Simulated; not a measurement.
Surface: Si(100) 2x1 dimer surface, one row of 4 dimers, 5 layers, bottom layer H-capped and fixed, every top atom capped by H; cell 7.7 x 15.3 Å; two neighbouring H replaced by OH; about 5 Å thick over the host's atoms, 24 atoms held; the lower dihydride is canted and the layers over it are shifted sideways by a few tenths of an Å, alike in all states. The numbers are results of PBE-D3(BJ) (plane waves to 420 eV, PAW), not measurements. Sampling: 2x1x1 k points. Some slab states were started with spin and the others were run without it. Slab thickness, cell and mesh are as stated and are not converged limits. Energies are static: no zero-point or thermal part. Each state was relaxed from one prepared geometry.

End state of this step: B2H6 exchanges a ligand with a surface O-H group and H2 forms. Atoms near the product:

| atom | x (Å) | y (Å) | z (Å) |
|---|---|---|---|
| Si(33) | 1.666 | 12.150 | 7.607 |
| H(60) | 1.141 | 12.154 | 9.012 |
| H(61) | 4.590 | 12.179 | 9.006 |
| O(62) | 4.418 | 8.189 | 9.221 |
| H(63) | 2.257 | 10.543 | 10.756 |
| O(64) | 1.214 | 8.193 | 9.201 |
| H(65) | 1.973 | 8.197 | 9.809 |
| B(a0) | 5.225 | 8.764 | 10.179 |
| B(a1) | 6.492 | 9.934 | 9.795 |
| H(a2) | 5.260 | 10.139 | 10.118 |
| H(a3) | 6.576 | 8.658 | 9.937 |
| H(a4) | 2.795 | 10.384 | 11.257 |
| H(a5) | 5.048 | 8.465 | 11.329 |
| H(a6) | 6.659 | 10.225 | 8.644 |
| H(a7) | 7.142 | 10.418 | 10.672 |

**Question.** What energy does it take to move H2 into the gas, one a cell, with the surface relaxed behind it, and what are its closest contacts before it leaves?

**Answer.** 0.09 eV. Its closest contacts to the rest of the cell: H(63)...H(65) 2.55 Å, H(63)...H(60) 2.62 Å, H(a4)...H(a2) 2.73 Å.
